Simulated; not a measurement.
# L1₀ (CuAu-type) FePt: cohesive energy by level of theory

No measured value is used here.

```tsv
level (code)	value (eV/atom)	cell (Å³/atom)
LDA	6.94	13.02
PBE	5.46	14.02
PBE-D4	5.99	13.65
r²SCAN	?	13.91
r²SCAN-D4	?	13.80
r²SCAN+rVV10	5.86	13.75
r²SCAN0	4.70	14.08
```

Q: Some entries are withheld; supply them.

A: 
- r²SCAN, value (eV/atom): 5.51
- r²SCAN-D4, value (eV/atom): 5.69

Free atoms are in the lowest state found. At r²SCAN and r²SCAN-D4 that is a platinum atom started without a moment, whereas the real atom is a triplet (5d⁹6s¹), so these two values rest on a different atomic state from nature's. At levels without +SOC their spin–orbit coupling is left out. Spin-polarised runs: LDA (parallel moments), PBE (parallel moments), PBE-D4 (parallel moments), r²SCAN (parallel moments), r²SCAN-D4 (parallel moments), r²SCAN+rVV10 (parallel moments), r²SCAN0 (parallel moments). Density-functional levels without +SOC have no spin–orbit coupling, which shifts binding energies of heavy elements. PBE, PBE-D4, r²SCAN0: the free atom's electronic state is in doubt. Each level is taken at its own relaxed cell. Cutoffs and k meshes differ between the levels. The program's density-functional and Hartree–Fock values are scalar-relativistic unless marked +SOC, with PAW data made under PBE.
